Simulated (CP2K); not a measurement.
A short convergence ladder for Se (C2, 3 atoms in the cell)

```
Se
1.0
    4.38311     0.00000     0.00000
   -2.19156     3.79589     0.00000
    0.00000     0.00000     4.96485
Se
3
Direct
  0.00000   0.22500   0.66667
  0.78641   0.78641   0.00000
  0.22500   0.00000   0.33333
```

Base method: LDA (Pade form), GPW, DZVP-MOLOPT-SR-GTH basis, GTH-PADE potentials (GTH_POTENTIALS) run with CP2K.

Base settings: CUTOFF = 400 Ry; REL_CUTOFF = 60 Ry; SMEAR/METHOD = FERMI_DIRAC; ELECTRONIC_TEMPERATURE = 116.05 K; KPOINTS/SCHEME = MACDONALD 4 4 2 0.125 0.125 0.25; XC_FUNCTIONAL = PADE; Se/BASIS_SET = DZVP-MOLOPT-SR-GTH-q6; Se/POTENTIAL = GTH-PADE-q6; METHOD = GPW; EPS_DEFAULT = 1e-10.

**The width of Fermi-Dirac smearing**

The mesh stays at the base's, so the ladder's end is converged at best in this setting alone.

Only quantities that move along the ladder and can be compared are tabulated; the gap is left out on so coarse a mesh.

```tsv
ELECTRONIC_TEMPERATURE	free energy less the last step's (meV/atom)	pressure (GPa)	largest difference of a force vector from the last step's (eV/Å)
11604.5 K	-665.44	6.07	1.110
5802.26 K	-91.39	1.49	0.208
2320.9 K	-2.39	0.34	0.012
1160.45 K	-0.04	0.31	0.001
232.09 K	0.00	0.31	0.000
```

Widest ELECTRONIC_TEMPERATURE that holds the free energy within 2 meV/atom of the last step, with all finer ones: 1160.45 K; the step before is off by 2.4 meV/atom.

Widest ELECTRONIC_TEMPERATURE that holds the forces within 0.02 eV/Å of the last step, with all finer ones: 2320.9 K; the step before is off by 0.21 eV/Å.

Widest ELECTRONIC_TEMPERATURE that holds the pressure within 1 GPa of the last step, with all finer ones: 2320.9 K; the step before is off by 1.2 GPa.

On the base run: the starting cell has typed, rounded lattice constants, without a prior relaxation at this level. Its lattice was rescaled by up to half a per cent. One atom was moved a little off its site on purpose. Values carry the incompleteness of an atom-centred basis.
